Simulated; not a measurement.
**Amorphous Al₄₈O₃₆N₂₄**

Preparation: random packing, a CHGNet melt and quench, and a DFT relaxation. O and N atoms were pushed apart under 1.9 Å during the dynamics, to hinder bonds among them. The hot cell started wider than the set density and was brought back towards it in steps. It is the lowest in DFT energy of 2 quenches. It is a model cell: composition and starting density were chosen by hand, and all elements were melted together. No dispersion term was used. It was annealed in between by ab initio MD, 121 steps of 2.0 fs from 1760 K.

Methods: PBE, scalar-relativistic without spin-orbit coupling; r2SCAN, scalar-relativistic without spin-orbit coupling. Geometry, pressure, stress and energy are those of the PBE run. Its sampling: a 2×2×2 Γ-centred mesh; Fermi-Dirac width 0.02 eV; no spin polarisation. Other functionals are single points at the zone centre (r2SCAN at 500 eV), free to take moments where seeds were set. At PBE the levels at the filled edge of the gap are localised (band-tail or defect states), and the nearest spread-out levels lie 3.1 eV apart at the zone centre.

- Number of atoms in the cell = 108
- Density (volume relaxed, without dispersion) = 3.11 g/cm³
- Volume per atom = 73.5 bohr³
- Pressure on a 2×2×2 Γ-centred mesh = 0.04 GPa
- Largest force and stress component on that mesh (the relaxation ran on the zone centre alone) = 0.04 eV/Å and 1.6 GPa
- Level gap on a 2×2×2 Γ-centred mesh (PBE) = 2.41 eV
- Level gap at the zone centre (PBE) = 2.42 eV
- Level gap at the zone centre (r2SCAN) = 2.95 eV

Neighbours within Al-Al 2.66 Å, Al-O 2.34 Å, Al-N 2.34 Å, O-O 1.58 Å, O-N 1.64 Å, N-N 1.70 Å count as bonded. Two cations that share two anions don't count as bonded, nor two that share one unless they lie closer than Al-Al 2.59 Å.

```yaml
Mean coordination of Al by anions: 4.29 (34 with 4, 14 with 5)
Mean coordination of O: 3.17 (30 with 3, 6 with 4)
Mean coordination of N: 3.83 (4 with 3, 20 with 4)
Mean Al-O bond: 1.871 Å (spread 0.104 Å, 114 counted)
Mean Al-N bond: 1.908 Å (spread 0.084 Å, 92 counted)
```

Its density started from a set value of 3.16 g/cm³. The quench (nominally 290 K/ps over its main leg) was far faster than any real one, so the model tends to hold more defects than a real film. A cell of this size samples the disorder only roughly. The volume was free in the relaxation, at fixed shape. Stress components on the final sampling reach 1.6 GPa.
